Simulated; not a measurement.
Structure of amorphous silicon nitride (Si$_{45}$N$_{60}$) (periodic cell):

```
CELL_PARAMETERS angstrom
     10.69537     0.00000     0.00000
      0.00000    10.69537     0.00000
      0.00000     0.00000    10.69537
ATOMIC_POSITIONS crystal
  Si 0.71136 0.23293 0.57231
  Si 0.25993 0.55786 0.10323
  Si 0.40764 0.22751 0.33115
  Si 0.56618 0.70706 0.06141
  Si 0.93088 0.59935 0.37189
  Si 0.64887 0.82650 0.73813
  Si 0.51892 0.96840 0.94755
  Si 0.30831 0.14975 0.86607
  Si 0.85427 0.31044 0.32586
  Si 0.60909 0.96154 0.52214
  Si 0.19791 0.96959 0.24873
  Si 0.34748 0.83592 0.14318
  Si 0.61395 0.53273 0.76253
  Si 0.35037 0.08409 0.56245
  Si 0.85070 0.97952 0.60876
  Si 0.50036 0.98811 0.32923
  Si 0.80428 0.03457 0.86385
  Si 0.13852 0.91020 0.52652
  Si 0.54334 0.42893 0.16823
  Si 0.57780 0.40651 0.47063
  Si 0.26826 0.32701 0.10018
  Si 0.21512 0.71234 0.35380
  Si 0.95815 0.77663 0.92482
  Si 0.78448 0.65707 0.14481
  Si 0.43385 0.32475 0.67872
  Si 0.39030 0.49195 0.92461
  Si 0.48459 0.17145 0.11236
  Si 0.29620 0.58187 0.60545
  Si 0.77504 0.92937 0.08868
  Si 0.93328 0.10120 0.26089
  Si 0.83265 0.33343 0.82360
  Si 0.78843 0.46668 0.57041
  Si 0.72908 0.20108 0.06503
  Si 0.12910 0.37572 0.87141
  Si 0.42915 0.73564 0.84022
  Si 0.09472 0.44704 0.32212
  Si 0.07719 0.11497 0.71881
  Si 0.21952 0.91132 0.91716
  Si 0.79897 0.86134 0.34246
  Si 0.90284 0.75132 0.59240
  Si 0.10908 0.17947 0.42520
  Si 0.38770 0.80186 0.58682
  Si 0.09521 0.69066 0.73916
  Si 0.88901 0.55017 0.89336
  Si 0.16216 0.39117 0.60454
  N  0.59349 0.69240 0.81205
  N  0.79629 0.83688 0.68176
  N  0.49000 0.85004 0.07402
  N  0.70701 0.78467 0.09377
  N  0.59666 0.29574 0.08971
  N  0.88099 0.91956 0.96022
  N  0.17620 0.43475 0.18141
  N  0.39465 0.44468 0.08524
  N  0.14583 0.86120 0.36670
  N  0.83824 0.22180 0.18585
  N  0.73833 0.35720 0.44215
  N  0.06201 0.79256 0.61548
  N  0.32948 0.42180 0.59901
  N  0.54557 0.84278 0.61329
  N  0.52809 0.12910 0.26430
  N  0.87884 0.59664 0.52926
  N  0.22395 0.51082 0.93182
  N  0.88516 0.87967 0.47849
  N  0.09764 0.07156 0.55844
  N  0.94128 0.66717 0.79322
  N  0.10084 0.09759 0.27328
  N  0.72219 0.07219 0.57286
  N  0.11637 0.28648 0.72327
  N  0.48428 0.04494 0.48329
  N  0.96897 0.40739 0.88830
  N  0.17983 0.05014 0.83578
  N  0.37036 0.17818 0.71314
  N  0.92941 0.45099 0.30225
  N  0.63061 0.56981 0.13910
  N  0.34220 0.22075 0.18294
  N  0.35178 0.69256 0.70800
  N  0.09483 0.60426 0.36233
  N  0.92068 0.05547 0.73594
  N  0.38272 0.88713 0.86603
  N  0.36053 0.92746 0.27540
  N  0.90012 0.64491 0.02497
  N  0.32170 0.68676 0.47940
  N  0.49522 0.38807 0.33100
  N  0.83554 0.70258 0.29297
  N  0.81681 0.32440 0.66021
  N  0.29177 0.17447 0.43728
  N  0.48278 0.43331 0.80337
  N  0.64584 0.95660 0.83684
  N  0.74935 0.47949 0.84213
  N  0.29097 0.93031 0.58346
  N  0.23094 0.27148 0.95147
  N  0.93368 0.19018 0.39833
  N  0.11877 0.78750 0.87813
  N  0.86004 0.95890 0.22609
  N  0.28439 0.68849 0.19765
  N  0.43018 0.64205 0.97239
  N  0.64065 0.90310 0.37175
  N  0.21883 0.91968 0.08505
  N  0.63455 0.51828 0.59565
  N  0.11727 0.34978 0.45261
  N  0.67079 0.04829 0.05789
  N  0.79144 0.19919 0.90836
  N  0.43432 0.10698 0.96942
  N  0.55427 0.28499 0.57632
  N  0.14460 0.55009 0.66048
```

Methods: PBE, scalar-relativistic without spin-orbit coupling; r2SCAN, scalar-relativistic without spin-orbit coupling; HSE06, scalar-relativistic without spin-orbit coupling. Neutral PBE cell, relaxed on the zone centre alone; sampling for its pressure and energy: a 2×2×2 Γ-centred mesh; Fermi-Dirac width 0.02 eV; no spin polarisation. Exact exchange is cut at the faces of this 11 Å cell, which leaves hybrid gaps a finite-size error.

It comes from a melt-quench run on a machine-learned potential (CHGNet), relaxed afterwards by DFT. N atoms were pushed apart during the dynamics, to hinder bonds among them. It is the lowest in DFT energy of 2 quenches. It is a model cell: composition and starting density were chosen by hand, and all elements were melted together. No dispersion term was used. The quench was far faster than any real one, so the model tends to hold more defects than a real film. One small periodic cell is one sample of the glass; other quenches scatter about these values. The volume was held where the preparation left it.

Task: Give the pressure, the energy against reference phases and the spacing of the highest filled and lowest empty levels.

Result: 
The pressure on a 2×2×2 Γ-centred mesh is -5.74 GPa, the largest force and stress component on that mesh (the relaxation ran on the zone centre alone) comes out as 0.07 eV/Å and 6.4 GPa and the energy relative to beta Si3N4 (lowest mix at this level among the phases computed, not always the ambient ones) is 0.355 eV/atom. The level gap on a 2×2×2 Γ-centred mesh (PBE) comes out as 2.18 eV and the level gap at the zone centre (PBE) comes out as 2.25 eV. The level gap at the zone centre (r2SCAN) is 2.68 eV, the level gap at the zone centre (HSE06) comes out as 3.58 eV and the distance between the nearest levels spread over more than a fifth of the atoms or a third of the atoms of their main element (six at least) (PBE, zone centre) comes out as 2.86 eV.

Task: At PBE and the zone centre, how localised are the states just below and above the Fermi level (participation number: the atoms over which a state spreads)?

Result: The highest filled state is spread over 11.5 atoms' worth, largest on N48, with weights by element (charge in smoothed Voronoi cells) N 0.90, Si 0.10. The lowest empty state is spread over 39.2 atoms' worth, largest on Si20, with weights by element (charge in smoothed Voronoi cells) N 0.51, Si 0.49.

At PBE the levels at the filled edge of the gap are localised (band-tail or defect states), and the nearest spread-out levels lie 2.9 eV apart at the zone centre.

Cut-offs for bonds: Si-Si 2.60 Å, Si-N 2.10 Å, N-N 1.70 Å. Two cations that share two anions don't count as bonded, nor two that share one unless they lie closer than Si-Si 2.38 Å.

Added carriers, by PBE, scalar-relativistic without spin-orbit coupling run with an electronic-structure code on the zone centre alone. Charged cells keep the cell fixed and stand in a uniform background, with no image correction, at a width of 0.01 eV; where the count is odd the moment is locked at 1 μB, unless the neutral cell bore moments. Each starts from the undistorted neutral geometry alone. PBE's self-interaction favours spread-out carriers, so it can miss traps that a hybrid finds.

Task: What happens at PBE when the cell takes an extra electron and the atoms relax?

Result: Relaxation lowers the charged cell by 0.66 eV. The largest moves are N99 0.58 Å, N46 0.37 Å, N89 0.35 Å, Si13 0.27 Å. The level that holds the added charge spreads over 4.4 atoms' worth, most on Si20 (weight 0.43): a localised (trapped) carrier, which neighbours of that atom can share. Bonds broken: Si20-N99. Bonds formed: Si4-N46. Made neutral again at that geometry, the cell lies +1.18 eV from the neutral start (a closed shell was imposed there, with levels 0.17 eV apart, so this is an upper bound).

Task: What happens at PBE when the cell takes a hole and the atoms relax?

Result: Relaxation lowers the charged cell by 0.47 eV. The largest moves are Si7 0.41 Å, N48 0.38 Å, Si4 0.36 Å, N46 0.25 Å. The level that was emptied spreads over 3.6 atoms' worth, most on N79 (weight 0.45): a localised (trapped) carrier, which neighbours of that atom can share. Bonds broken: Si7-N79. Bonds formed: Si4-N46, Si7-N101. Made neutral again at that geometry, the cell lies +0.93 eV from the neutral start (a closed shell was imposed there, with levels 0.40 eV apart, so this is an upper bound).
